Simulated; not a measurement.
The starting structures come from a database of crystals and need not be the phases stable at ambient conditions.

Data:

```yaml
crystal:
  lattice:
    - [3.09002, 0.00000, 0.00000]
    - [-1.54501, 2.67604, 0.00000]
    - [0.00000, 0.00000, 4.98868]
  atoms:
    - { symbol: Li, position: [0.33333, 0.66667, 0.85777] }
    - { symbol: Li, position: [0.66667, 0.33333, 0.14223] }
    - { symbol: Ni, position: [0.00000, 0.00000, 0.50000] }
    - { symbol: O, position: [0.66667, 0.33333, 0.73403] }
    - { symbol: O, position: [0.33333, 0.66667, 0.26597] }
```

Space group of this cell: P-3m1. The cell is taken as given; by PBEsol+U its mean pressure is 1.0 GPa.

Signs of the converged moments (0: under 0.4 μB), in the order of the atoms: 0 0 + 0 0.

Imposed collinear ferromagnetic reference state. Couplings at constrained moments on a 12×12×6 mesh, U_eff Ni 6.20 eV. Fermi-Dirac width 0.05 eV. Tables hold the largest couplings alone.

Convention: E = −Σ J_ij e_i·e_j over ordered pairs i ≠ j of unit vectors, so each pair counts twice and J > 0 favours parallel moments.

### Question
Give the site moments and the largest exchange couplings that PBEsol+U run with an electronic-structure code yields.

### Answer
Moments (μB, in spheres of 0.41 times each site's shortest bond): Ni3 1.68.

```csv
site,partner,distance (Å),neighbours,J (meV)
Ni3,Ni3,3.09,6,1.16
Ni3,Ni3,7.32,6,-0.09
```
